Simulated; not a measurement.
## Ag with two functionals, biaxial strain −1.12 %, plane normal [001], relaxed out of plane

Base system: Ag in the fcc (Cu type) structure (space group Fm-3m, No. 225; a = 4.149 Å; relaxed with 0.1 eV smearing). Axes: x, y, z lie along the cube axes.

(Cell as relaxed with PBE.)

Levels (PAW, earlier PAW set): PBE (420 eV, without spin-orbit coupling); r2SCAN (500 eV, scalar-relativistic without spin-orbit coupling).

Each level relaxes its own structure.

```tsv
base	PBE	r2SCAN
volume per atom	17.85 Å³	17.29 Å³
lattice parameter a	4.149 Å	4.105 Å
band gap	zero	zero
```

Now apply this change: biaxial strain −1.12 %, plane normal [001], relaxed out of plane (Cartesian); in-plane vectors clamped, the third vector and the atoms free.

```json
[
 {"quantity": "mean in-plane stress (compression positive)", "PBE": "+0.9 GPa", "r2SCAN": "___"},
 {"quantity": "energy relative to the base (free energy F)", "PBE": "+1.1 meV/atom", "r2SCAN": "___"},
 {"quantity": "out-of-plane strain", "PBE": "+1.65 %", "r2SCAN": "___"}
]
```

Predict the r2SCAN column.


- mean in-plane stress (compression positive), r2SCAN: +1.0 GPa
- energy relative to the base (free energy F), r2SCAN: +1.2 meV/atom
- out-of-plane strain, r2SCAN: +1.64 %

PBE's in-plane stress lies 0.1 GPa below r2SCAN's. Neither level is exact; r2SCAN is the comparison here, not a measurement.

Stability against distortions was not tested.
